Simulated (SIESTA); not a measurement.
Worked example: self-consistent single point of Bi (R-3m, 2 atoms in the cell) in SIESTA.

Method of the run: GGA PBEsol, numerical atomic orbitals DZP, PseudoDojo PBEsol standard norm-conserving potentials (rewritten from UPF to PSML) in SIESTA.

The change in words: lattice scaled by 0.98; PAO.EnergyShift: 0.01 Ry → 0.0005 Ry. Reference geometry:
```
Bi
1.0
    4.14499    -2.26363     0.00000
    4.14499     2.26363     0.00000
    2.90880     0.00000     3.72073
Bi
2
Direct
  0.23824   0.23824   0.23824
  0.76600   0.76600   0.76600
```

Reference input (self-consistent single point, DFT, GGA PBEsol, numerical atomic orbitals DZP, PseudoDojo PBEsol standard norm-conserving potentials (rewritten from UPF to PSML)): XC.functional = GGA; XC.authors = PBEsol; potentials = PseudoDojo PBEsol standard; PAO.BasisSize = DZP; PAO.EnergyShift = 0.01 Ry; MeshCutoff = 350 Ry; kgrid.MonkhorstPack = 3 3 3; OccupationFunction = MP; OccupationMPOrder = 0; ElectronicTemperature = 100 meV; MaxSCFIterations = 150; SCF.Mixer.Method = Pulay. This run's input differs from it in these lines:

```diff
@@ -9,7 +9,7 @@
 %endblock ChemicalSpeciesLabel
-LatticeConstant              4.722811 Ang
+LatticeConstant              4.628354 Ang
 %block LatticeVectors
-     0.877653160   -0.479296123    0.000000000
-     0.877653160    0.479296123    0.000000000
-     0.615904384    0.000000000    0.787820855
+     0.877653265   -0.479296311    0.000000000
+     0.877653265    0.479296311    0.000000000
+     0.615904488    0.000000000    0.787820897
 %endblock LatticeVectors
@@ -17,4 +17,4 @@
 %block AtomicCoordinatesAndAtomicSpecies
-     0.564910125    0.000000000    0.187688077  1
-     1.816347400   -0.000000000    0.603470775  1
+     0.564910199    0.000000000    0.187688087  1
+     1.816347640    0.000000000    0.603470807  1
 %endblock AtomicCoordinatesAndAtomicSpecies
@@ -24,3 +24,3 @@
 PAO.BasisSize                DZP
-PAO.EnergyShift              0.01 Ry
+PAO.EnergyShift              0.0005 Ry
 MeshCutoff                   350 Ry
```

Log, with long lists cut:

```
        iscf     Eharris(eV)        E_KS(eV)     FreeEng(eV)     dDmax    Ef(eV) dHmax(eV)
   scf:    1    -4440.903531    -4444.984855    -4444.984855  0.656590 -4.894105  0.482937
   scf:    2    -4444.993114    -4444.989078    -4444.989078  0.009459 -4.982452  0.349075
   scf:    3    -4444.997156    -4444.993717    -4444.993717  0.023339 -4.782559  0.005446
   scf:    4    -4444.993756    -4444.993738    -4444.993738  0.000967 -4.785210  0.002771
   scf:    5    -4444.993733    -4444.993736    -4444.993736  0.000833 -4.776768  0.009337
   scf:    6    -4444.993742    -4444.993739    -4444.993739  0.000541 -4.782378  0.000909
   scf:    7    -4444.993740    -4444.993740    -4444.993740  0.000044 -4.782829  0.000070
SCF Convergence by DM+H criterion
max |DM_out - DM_in|         :     0.0000440313
max |H_out - H_in|      (eV) :     0.0000701566
SCF cycle converged after 7 iterations

Using DM_out to compute the final energy and forces

siesta: E_KS(eV) =            -4444.9937

siesta: E_KS - E_eggbox =     -4444.9937

siesta: Atomic forces (eV/Ang):
     1    0.143930    0.000000    0.047816
     2   -0.144008   -0.000000   -0.047842
   Tot   -0.000078   -0.000000   -0.000026
   Max    0.144008
   Res    0.087587    sqrt( Sum f_i^2 / 3N )
   Max    0.144008    constrained

Stress tensor Voigt[x,y,z,yz,xz,xy] (kbar):      -27.13      -48.06      -45.75       -0.00        6.95        0.00
(Free)E + p*V (eV/cell)    -4443.3404
Target enthalpy (eV/cell)    -4444.9937

siesta: Program's energy decomposition (eV):
siesta: FreeEng =     -4444.993740

   [... lines left out ...]
siesta:    -0.016933    0.000000    0.004340
siesta:     0.000000   -0.029994   -0.000000
siesta:     0.004340   -0.000000   -0.028553

siesta: Cell volume =         65.714961 Ang**3

siesta: Pressure (static):
siesta:                Solid            Molecule  Units
siesta:           0.00027403          0.00032518  Ry/Bohr**3
siesta:           0.02515984          0.02985651  eV/Ang**3
siesta:          40.31050293         47.83539616  kBar
```

The run converged in 7 iterations. Against the reference run the free energy falls by 780 meV/atom, the pressure goes from -0.13 to 4.03 GPa, the largest force goes from 0.075 to 0.152 eV/Å and the gap on the mesh goes from 1.332 to 1.457 eV. That gap is an artefact of the coarse 3×3×3 k-mesh, which misses the band edges: bismuth is a semimetal and has no band gap.

The starting cell has typed, rounded lattice constants, without a prior relaxation at this level. Its lattice was rescaled by up to half a per cent. One atom was moved a little off its site on purpose. For this run, on top of that: lattice scaled by 0.98. Spin-orbit coupling is off. Values carry the incompleteness of an atom-centred basis.

Cost on one core of a shared machine: roughly 40 s.
